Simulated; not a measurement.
Input and output of a self-consistent single point for InAs (P1, 2 atoms in the cell) (unnamed code).

Level of theory: PBE, PAW files (plane waves; the unnamed code).

The change in words: lattice scaled by 0.98. Reference geometry:
```xyz
2
Lattice="0.0000 3.0536 3.0536 3.0536 0.0000 3.0536 3.0536 3.0536 0.0000" Properties=species:S:1:pos:R:3 pbc="T T T"
In     4.5910     4.5800     4.6029
As    -0.0107     0.0004    -0.0225
```

Reference input (self-consistent single point, DFT, PBE, plane waves, PAW files): kpoints.mp_grid.grid = 6 6 6; hamiltonian.xc = pbe; hamiltonian.pseudopotentials = {kind: paw} (the program's default PAW files); scf.occupations.method = gaussian; scf.occupations.width = 0.1 eV. This run's input differs from it in these lines:

```diff
@@ -3,5 +3,5 @@
   lattice:
-    - [0.000000, 3.053560, 3.053560]
-    - [3.053560, 0.000000, 3.053560]
-    - [3.053560, 3.053560, 0.000000]
+    - [0.000000, 2.992489, 2.992489]
+    - [2.992489, 0.000000, 2.992489]
+    - [2.992489, 2.992489, 0.000000]
   atoms:
```

Output, abridged:

```
SCF iter   1: F=—  HF=-10454.489593 eV  |F-HF|=—  |Δ(HF+E_count)|=         —  Δρ=3.07e-2  dr2=4.15e-1  ethr=3.10e-3  ⟨swp⟩=6.0  Hψ=9715  notcnv=0
all-band conjugate gradients solve this SCF's bands
preconditioner: auto → Kerker (q_TF=auto, 2.448 Å⁻¹)
SCF iter   2: F=—  HF=-10454.446145 eV  |F-HF|=—  |Δ(HF+E_count)|=   4.34e-2  Δρ=1.96e-2  dr2=1.94e-1  ethr=1.48e-3  ⟨swp⟩=2.0  Hψ=3355  notcnv=0
   [... lines left out ...]
SCF iter   6: F=—  HF=-10454.418097 eV  |F-HF|=—  |Δ(HF+E_count)|=   5.52e-4  Δρ=2.76e-4  dr2=3.70e-5  ethr=1.72e-6  ⟨swp⟩=2.0  Hψ=3585  notcnv=0
SCF iter   7: F=—  HF=-10454.418192 eV  |F-HF|=—  |Δ(HF+E_count)|=   9.48e-5  Δρ=5.60e-5  dr2=1.29e-6  ethr=1.32e-7  ⟨swp⟩=2.0  Hψ=2465  notcnv=0
SCF iter   8: F=—  HF=-10454.418198 eV  |F-HF|=—  |Δ(HF+E_count)|=   5.23e-6  Δρ=1.33e-5  dr2=9.05e-8  ethr=3.57e-10  ⟨swp⟩=4.1  Hψ=10089  notcnv=0
SCF iter   9: F=-10454.418198 eV  HF=-10454.418198 eV  |F-HF|=2.63e-8  |Δ(HF+E_count)|=   2.86e-7  Δρ=3.82e-6  dr2=1.37e-8  ethr=3.23e-10  ⟨swp⟩=5.2  Hψ=8991  notcnv=0
SCF 1 converged in 9 iterations: F = -10454.418198 eV  dr2 = 1.37e-8
Free energy (F): -10454.418198 eV
Internal energy: -10454.417648 eV  (E = F + TS)
E sigma→0 (E₀):  -10454.417923 eV
Entropy (-TS):   -0.000550 eV (-0.275 meV/atom)
Fermi energy:    8.156777 eV
--- Forces (eV/Å), atoms counted from 1 ---
  atom   1  In    -0.17647471    -0.01938863    -0.37197818
  atom   2  As     0.17647734     0.01938822     0.37198380
--- Stress (GPa, compression-positive) ---
        6.269497       1.363163       0.038325
        1.363163       6.284164       0.646264
        0.038325       0.646264       6.219332
  P = ⅓ Tr σ = 6.2577 GPa (62.577 kbar)
  The stress holds the Pulay correction. Without it, at fixed plane waves, as pw.x and ABINIT print it: P = 6.2311 GPa
```

The run converged in 9 iterations. Against the reference run the free energy rises by 43.0 meV/atom, the pressure goes from 2.19 to 6.26 GPa and the largest force goes from 0.358 to 0.412 eV/Å.

The starting cell comes from a database of computed structures (which also holds hypothetical and non-ambient phases and stackings), without a prior relaxation at this level. Its atoms were displaced at random from the sites of space group no. 216. For this run, on top of that: lattice scaled by 0.98. With a pressure of about 6 GPa the cell is away from its equilibrium volume at this level. The unnamed code's pressure includes its estimate of the finite-basis (Pulay) stress. A gap is left out here, as mesh or smearing make it unsure.

Keys are those of the unnamed code.
